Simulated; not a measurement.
Symmetric slabs, relaxed from ideal cuts in 1x1 cells, of group IV semiconductors: surface energy (J/m²) by functional, in the program (plane waves, PAW). All structures are PBE's; the other columns are single points with references at the same level. No spin polarisation (which could lower the energy of faces with half-filled dangling bonds, such as the unreconstructed (111) ones), spin-orbit coupling, Hubbard U or dispersion.

```tsv
system	PBE	LDA	PBEsol	RPBE	r2SCAN
germanium (210), ideal cut with outer spacing 0.64 Å	0.95	1.23	1.11	0.82	1.22
silicon (310), ideal cut with outer spacing 0.86 Å	1.49	1.64	1.55	1.41	1.76
silicon (110), ideal cut with outer spacing 1.93 Å	1.75	1.86	1.82	1.68	1.92
germanium (221), ideal cut with outer spacing 0.48 Å	1.00	1.20	1.12	0.89	1.23
silicon (111), ideal cut with outer spacing 0.79 Å	1.57	1.68	1.63	1.50	1.74
silicon (211), ideal cut with outer spacing 1.12 Å	1.68	___	1.77	1.59	1.90
silicon (321), ideal cut with outer spacing 0.73 Å	1.51	1.68	___	1.42	1.74
germanium (331), ideal cut with outer spacing 0.33 Å	1.00	1.21	1.12	0.89	1.23
diamond (110), ideal cut with outer spacing 1.26 Å	5.16	___	5.48	4.94	5.56
diamond (111), ideal cut with outer spacing 0.52 Å	5.67	6.27	6.00	5.40	6.14
alpha tin (100), ideal cut with outer spacing 1.66 Å	0.89	1.08	1.01	0.79	1.05
germanium (322), ideal cut with outer spacing 0.35 Å	1.00	1.24	1.15	0.89	1.25
```

Question: What belongs in the gaps?

Answer: 
- silicon (211), ideal cut with outer spacing 1.12 Å, LDA: 1.84
- silicon (321), ideal cut with outer spacing 0.73 Å, PBEsol: 1.60
- diamond (110), ideal cut with outer spacing 1.26 Å, LDA: 5.64

The rows are a random draw from the class, without slabs that broke up, higher cuts of a face and adsorbates that left their site. Mean shift from PBE over these rows: LDA 0.24 J/m² (from 0.10 to 0.59, 12 rows); PBEsol 0.14 J/m² (from 0.06 to 0.33, 12 rows); RPBE -0.12 J/m² (from -0.27 to -0.07, 12 rows); r2SCAN 0.26 J/m² (from 0.16 to 0.47, 12 rows).

The program is an electronic-structure code.
